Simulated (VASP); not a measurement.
YN: transverse stress against strain

YN (rock salt, Fm-3m, 14.309 Å³/atom and stress up to 0.16 GPa in the relaxed cell, cube axes along x, y and z) under a strain ε along a cube axis (axis z), the other axes held. PBEsol in VASP (plane waves, PAW), 600 eV, 12×12×12 Γ-centred mesh, Gaussian smearing 0.05 eV; ions are relaxed, or left where forces stay under 0.02 eV/Å, within the symmetry of each cell. Stress is positive for a compressed cell.

Here s stands for strain and y for stress xx.

```csv
strain (%),stress xx (GPa)
-1.50,1.11
-1.00,0.68
-0.50,0.26
0.00,-0.16
0.50,-0.57
1.00,-0.97
1.50,-1.36
3.00,?
```

Question: Using a straight line, estimate the missing y at s = 3.00 from the other rows, showing the fit.

Answer: Means: s 0, y -0.144. About the means, the sum of products is -5.7700 and the sum of squares of s is 7.0000; the slope is their ratio. Least squares gives y = -0.144 - 0.8243·s. Residuals (row less fit): 0.018, 0.000, -0.008, -0.016, -0.014, -0.002, 0.020; standard error 0.016 (degrees of freedom: 5). The slope gives the elastic constant C12 = 82.4 ± 0.6 GPa (± standard error of the fit, which holds the terms cut off). At the withheld row, y = -0.144 - 0.8243 × 3.0 = -2.617 GPa. The calculation gives -2.49 GPa, 0.127 GPa above the prediction (3.5 % of the range of y in the table). The row lies outside the fitted rows, so this is an extrapolation. From the scatter of the fitted rows alone, a prediction at this place has a standard error of 0.025 GPa, so the miss is 5.1 times that.

A polynomial of degree 2 through the 12 other runs of the series gives -2.49 there, so most of the miss is curvature that the fit leaves out. This level leaves no gap over 0.05 eV at strain -1.50, -1.00, -0.50 %. Rows are the converged runs of the series near zero and its far end, less any whose ions stayed unrelaxed beside relaxed ones; series whose fitted rows scatter by over a few per cent of the range, as at a crossing or softening among them, aren't shown in this form. Most that stay on the fit to the last digits aren't either.
